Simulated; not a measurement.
Cell and atoms of amorphous Ti24O48:

```
TiO2
1.0
    9.84301    -0.08854     0.04123
   -0.08854     9.48970     0.29152
    0.04123     0.29152    10.18774
Ti O
24 48
Direct
  0.61448   0.84689   0.88805
  0.30694   0.80878   0.38874
  0.06205   0.96681   0.88037
  0.09767   0.41068   0.95023
  0.32624   0.17046   0.88905
  0.60524   0.09227   0.05695
  0.31733   0.49939   0.67758
  0.23281   0.57511   0.20437
  0.51437   0.23917   0.65846
  0.94667   0.13747   0.15481
  0.48195   0.06402   0.37531
  0.78954   0.15925   0.74816
  0.67050   0.33489   0.22736
  0.10237   0.28145   0.66306
  0.69109   0.90149   0.54442
  0.90861   0.65261   0.00100
  0.03096   0.98953   0.47856
  0.36161   0.85015   0.07727
  0.36515   0.87249   0.70872
  0.39914   0.42217   0.40807
  0.66925   0.55904   0.51589
  0.44522   0.45886   0.02283
  0.92183   0.52077   0.30744
  0.70052   0.49637   0.84867
  0.28241   0.36227   0.97902
  0.85113   0.34631   0.27229
  0.76348   0.17184   0.11325
  0.92139   0.02492   0.78234
  0.42956   0.07930   0.75363
  0.40351   0.92551   0.51185
  0.67590   0.11476   0.61950
  0.50700   0.52274   0.86385
  0.42384   0.81788   0.88992
  0.59979   0.44229   0.36148
  0.99160   0.06826   0.32171
  0.11919   0.13429   0.55666
  0.72552   0.57294   0.69148
  0.44498   0.21974   0.48394
  0.19893   0.91692   0.75031
  0.63027   0.43589   0.07746
  0.65132   0.00551   0.39153
  0.24285   0.41039   0.53708
  0.55304   0.90273   0.08001
  0.13770   0.18732   0.83209
  0.27022   0.99852   0.99616
  0.22438   0.77268   0.20144
  0.01183   0.78070   0.91002
  0.60307   0.85395   0.70979
  0.10259   0.51460   0.32291
  0.72949   0.69663   0.93237
  0.66506   0.30683   0.78497
  0.89034   0.48032   0.92004
  0.14099   0.84066   0.45054
  0.54003   0.18639   0.23016
  0.14725   0.45999   0.76427
  0.34598   0.40458   0.23970
  0.38497   0.94666   0.26371
  0.99178   0.00719   0.04781
  0.11020   0.56090   0.05263
  0.92233   0.28996   0.67393
  0.68509   0.03485   0.89661
  0.39012   0.63017   0.08076
  0.50163   0.45431   0.58583
  0.35673   0.62078   0.37675
  0.33700   0.68903   0.65968
  0.87146   0.90645   0.54671
  0.84586   0.54794   0.46293
  0.87568   0.65284   0.17792
  0.04154   0.28265   0.07859
  0.63172   0.73515   0.47109
  0.37118   0.31593   0.75276
  0.48254   0.21292   0.98555
```

Methods: PBE, scalar-relativistic without spin-orbit coupling; r2SCAN, scalar-relativistic without spin-orbit coupling; HSE06, scalar-relativistic without spin-orbit coupling. Neutral PBE cell, which sets geometry, pressure and energy: sampling: a 2×2×2 Γ-centred mesh; Fermi-Dirac width 0.02 eV; no spin polarisation. Exact exchange is cut at the faces of this 9 Å cell, which leaves hybrid gaps a finite-size error.

It comes from a melt-quench run on a machine-learned potential (CHGNet), relaxed afterwards by DFT. O atoms were pushed apart under 1.9 Å during the dynamics, to hinder bonds among them. The hot cell started wider than the set density and was brought back towards it in steps. It is the lowest in DFT energy of 2 quenches. It is a model cell: composition and starting density were chosen by hand, and all elements were melted together. No dispersion term was used. A short ab initio anneal came between quench and relaxation. Its density started from a set value of 3.35 and ended at 3.35 g/cm³. The simulated quench (nominally 240 K/ps over its main leg) is rapid and tends to freeze in more defects than a deposited or slowly cooled glass has. A cell of this size samples the disorder only roughly. The volume was held where the preparation left it and the shape relaxed.

Give the pressure, the energy against reference phases and the spacing of the highest filled and lowest empty levels.


| Item | Result |
|---|---|
| Pressure on a 2×2×2 Γ-centred mesh | 1.65 GPa |
| Largest force and stress component on that mesh (the relaxation ran on the zone centre alone) | 0.10 eV/Å and 1.7 GPa |
| Energy relative to anatase TiO2 (lowest mix at this level among the phases computed, not always the ambient ones) | 0.131 eV/atom |
| Level gap on a 2×2×2 Γ-centred mesh (PBE) | 2.61 eV |
| Level gap at the zone centre (PBE) | 2.70 eV |
| Level gap at the zone centre (r2SCAN) | 3.04 eV |
| Level gap at the zone centre (HSE06) | 4.21 eV |
| Distance between the nearest levels spread over more than a fifth of the atoms or a third of the atoms of their main element (six at least) (PBE, zone centre) | 2.86 eV |

At PBE and the zone centre, how localised are the states just below and above the Fermi level (participation number: the atoms over which a state spreads)?

The highest filled state is spread over 10.6 atoms' worth, largest on O47, with weights by element (charge in smoothed Voronoi cells) O 0.94, Ti 0.06. The lowest empty state is spread over 8.6 atoms' worth, largest on Ti18, with weights by element (charge in smoothed Voronoi cells) Ti 0.81, O 0.19.

At PBE the levels at the filled edge of the gap are localised (band-tail or defect states).

Bonds are counted up to Ti-Ti 3.12 Å, Ti-O 2.60 Å, O-O 1.58 Å. Two cations that share two anions don't count as bonded, nor two that share one unless they lie closer than Ti-Ti 3.04 Å.
